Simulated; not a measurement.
For ZrSiO (P4/nmm, No. 129, 6 atoms in the cell; start mp-7915), LDA (PAW) gives:

```
Quantity                   Value
------------------  ------------
lattice constant a       3.251 Å
c axis length            7.215 Å
bulk modulus             197 GPa
cohesive energy     7.56 eV/atom
```

**Question.** What does r²SCAN (PAW) give for the same quantities?

**Answer.** 
- lattice constant a: 3.298 Å (rises by 1.4 %)
- lattice parameter c: 7.301 Å (goes up by 1.2 %)
- bulk modulus: 184 GPa (shrinks by 6.6 %)
- cohesive energy: 6.34 eV/atom (falls by 1.22 eV/atom)

Changes are worked out from the printed values.

Unless a cell is named, each level is at its own relaxed cell (LDA 12.71, r²SCAN 13.23 Å³/atom).

Caveats: the bulk modulus is −V dP/dV from two relaxed cells at ±2 % in volume (LDA, r²SCAN); the relaxation could not lower the start's symmetry, so the cell can be a saddle point above a distorted one (LDA, r²SCAN). The program's density-functional and Hartree–Fock values are scalar-relativistic unless marked +SOC, with PAW data made under PBE.

A start named mp-… is a Materials Project structure, which need not be a measured phase.
